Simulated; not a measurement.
LaC2 (I4/mmm, No. 139): properties by level of theory

| level (code) | lattice parameter a (Å) | c axis length (Å) |
|---|---|---|
| PBE-D3(BJ) | 3.913 | 6.541 |
| PBE-D4 | 3.911 | 6.539 |
| r²SCAN | 3.954 | 6.575 |
| r²SCAN-D4 | 3.941 | 6.562 |
| r²SCAN+rVV10 | 3.937 | 6.564 |

The program's density-functional and Hartree–Fock values are scalar-relativistic unless marked +SOC, with PAW data made under PBE.

Static lattice: no zero-point or thermal effects.

The program is a quantum-chemistry and plane-wave code.
